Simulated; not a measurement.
Take Ba in the bcc (W type) structure (space group Im-3m, No. 229; a = 5.024 Å; relaxed with 0.1 eV smearing) as the base. Axes: x, y, z lie along the cube axes.

The values are results of Kohn–Sham DFT with the PBE functional, run with PAW and 420 eV plane waves, scalar-relativistic without spin-orbit coupling, not measurements.

Before the change:

```
Quantity                        Result
-----------------------------  -------
Shortest interatomic distance  4.351 Å
```

Now apply this change: tensor shear ε_xz = +1.33 % (engineering shear γ = 0.0266); the atoms relax in the strained cell.

**Question.** Predict the new energy relative to the base.

**Answer.** The energy goes up by 1.4 meV/atom.

**Question.** Predict the new stress.

**Answer.** The stress (xx, yy, zz, yz, xz, xy; compression positive) comes out as (0.0, 0.0, 0.0, 0.0, -0.3, 0.0) GPa.

**Question.** How does this affect the shortest interatomic distance?

**Answer.** The shortest interatomic distance decreases by 0.038 Å to 4.313 Å.

No phonon test of stability was made.
